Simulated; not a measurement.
Bare wurtzite AlN nanowire along [0001], 12 atoms a period

Levels: PBE (plane waves to 420 eV, PAW); r2SCAN (plane waves to 500 eV, PAW); HSE06. Unmarked values and the geometry are of the first. Mesh 1×1×6. No spin polarisation, so a magnetic state wasn't tested. Isolated but for its images some 11 Å away. An idealised model, cut from the bulk lattice. Symmetry and one short period hold its shape; lower forms weren't sought. HSE06 ran on a 1×1×4 mesh and at PBE's edge points. Buckling under compression is shut out by symmetry and the short period.

| Item | Value |
|---|---|
| period along the axis (12 atoms) | 4.939 Å |
| largest distance between nuclei across the axis | 3.66 Å |
| energy over the bulk wurtzite AlN | +991 meV/atom |
| PBE gap | 2.24 eV, direct at Γ |
| electron mass along the axis (PBE) | 0.34 mₑ |
| hole mass along the axis (PBE) | 7.9 mₑ |
| valence and conduction edges under the vacuum level (PBE) | 5.53 and 3.28 eV |
| r2SCAN gap at this geometry | 2.78 eV |
| HSE06 gap at this geometry | 3.43 eV |
| axial stiffness dF/dε | 35 nN |

```yaml
crystal:
  lattice:
    - [14.50000, 0.00000, 0.00000]
    - [0.00000, 15.00000, 0.00000]
    - [0.00000, 0.00000, 4.93939]
  atoms:
    - { symbol: Al, position: [0.40397, 0.44641, 0.00583] }
    - { symbol: N, position: [0.39063, 0.43896, 0.37017] }
    - { symbol: Al, position: [0.40397, 0.55359, 0.50583] }
    - { symbol: N, position: [0.39063, 0.56104, 0.87017] }
    - { symbol: Al, position: [0.50000, 0.39281, 0.50583] }
    - { symbol: N, position: [0.50000, 0.37792, 0.87017] }
    - { symbol: Al, position: [0.50000, 0.60719, 0.00583] }
    - { symbol: N, position: [0.50000, 0.62208, 0.37017] }
    - { symbol: Al, position: [0.59603, 0.44641, 0.00583] }
    - { symbol: N, position: [0.60937, 0.43896, 0.37017] }
    - { symbol: Al, position: [0.59603, 0.55359, 0.50583] }
    - { symbol: N, position: [0.60937, 0.56104, 0.87017] }
```
